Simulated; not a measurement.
## Response to strain in ZnSe

Start from ZnSe in the zinc blende structure (space group F-43m, No. 216).

```
CELL_PARAMETERS angstrom
      0.00000     2.86651     2.86651
      2.86651     0.00000     2.86651
      2.86651     2.86651     0.00000
ATOMIC_POSITIONS crystal
  Se 0.75000 0.75000 0.75000
  Zn 0.00000 0.00000 0.00000
```

Cartesian axes are those of the cell as printed.

Strains are applied to the cell and any free atomic positions relax; under biaxial strain the out-of-plane vector relaxes too.

All numbers come from PBE, no SOC, earlier PAW set.

Candidates:
(a) biaxial strain −4.63 %, plane normal [001], relaxed out of plane
(b) tensor shear ε_yz = +2.84 %
(c) strain tensor (xx, yy, zz, yz, xz, xy) = (+0.17, +0.67, +0.95, +0.27, −0.33, +0.32) %

Notes on the quantities. energy relative to the base: free energy F.

**Question.** Order them by energy relative to the base, lowest first.

**Answer.** (c) strain tensor (xx, yy, zz, yz, xz, xy) = (+0.17, +0.67, +0.95, +0.27, −0.33, +0.32) % (+1.7 meV/atom), (b) tensor shear ε_yz = +2.84 % (+8.8 meV/atom), (a) biaxial strain −4.63 %, plane normal [001], relaxed out of plane (+26 meV/atom)

Stability against distortions was not tested.
